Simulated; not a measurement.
A geometry from early in the relaxation of F on the unreconstructed (101) (indexed on the two-atom tetragonal cell) surface of TiAl (top plane Al + Ti), one in a 1x1 cell, started at the site 'top Ti'.

```yaml
crystal:
  lattice:
    - [2.82550, 0.00000, 0.00000]
    - [0.00000, 4.95231, 0.00000]
    - [0.00000, 0.00000, 26.00000]
  atoms:
    - { symbol: Al, position: [0.00000, 0.66085, 0.36361] }
    - { symbol: Ti, position: [0.50000, 0.16285, 0.36891] }
    - { symbol: Al, position: [0.00000, 0.34787, 0.45491] }
    - { symbol: Ti, position: [0.50000, 0.84801, 0.45596] }
    - { symbol: Al, position: [0.00000, 0.02454, 0.54509] }
    - { symbol: Ti, position: [0.50000, 0.52440, 0.54404] }
    - { symbol: Al, position: [0.00000, 0.71156, 0.63639] }
    - { symbol: Ti, position: [0.50000, 0.20956, 0.63109] }
    - { symbol: F, position: [0.50000, 0.20957, 0.71639] }
```

Slab: 9 atoms, 7.1 Å thick at the start under the adsorbate (thin: gaps and levels are the slab's own); k 10x6x1, smearing 0.1 eV, dipole-corrected; one frame; start symmetry kept, larger cells not searched; no spin, no spin-orbit, no U, no dispersion correction.

Q: Which of the free atoms feel forces over three tenths of the largest in PBE, and what are they? Held atoms (counted from 1): 1, 2, 3, 4.

A: 

```tsv
atom	Fx (eV/Å)	Fy	Fz
Ti8	0.00	-0.40	4.21
F9	0.00	0.14	-3.75
```
